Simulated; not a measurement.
Consider ZnCu2GeS4 (space group I-4, No. 82; a = 5.267 Å, c = 10.485 Å).

It is then changed as follows: full substitution S → Cl; the structure is relaxed again.

Levels (PAW, earlier PAW set): PBEsol (420 eV, scalar-relativistic without spin-orbit coupling); HSE06 (420 eV, no SOC); PBEsol+SOC (420 eV, noncollinear with spin-orbit coupling).

One geometry, relaxed with PBEsol, under each level:

```tsv
level	band gap	lowest conduction level above the VBM at special points	pressure
PBEsol	0.29 eV	P 0.29 eV; X 0.31 eV; R 0.58 eV; Γ 0.85 eV	0.00 GPa
HSE06	0.88 eV	P 0.88 eV; X 0.90 eV; R 1.14 eV; Γ 1.31 eV	–
PBEsol+SOC	0.29 eV	P 0.29 eV; X 0.31 eV; R 0.57 eV; Γ 0.85 eV	0.00 GPa
```

Single points use the geometry relaxed with PBEsol. HSE06 gaps are upper bounds (no full band path). Differences between runs with and without spin-orbit coupling are approximate. No phonon test of stability was made. As relaxed here, ZnCu2GeCl4 is a hypothetical phase, not in the database extracts checked. No Hubbard U is applied. The runs without spin-orbit coupling are not spin-polarised. ZnCu2GeCl4 changed shape or symmetry markedly on relaxing and may have left the parent's structure type. A zero or small gap of ZnCu2GeCl4 can be the functional's error rather than a property of the material.
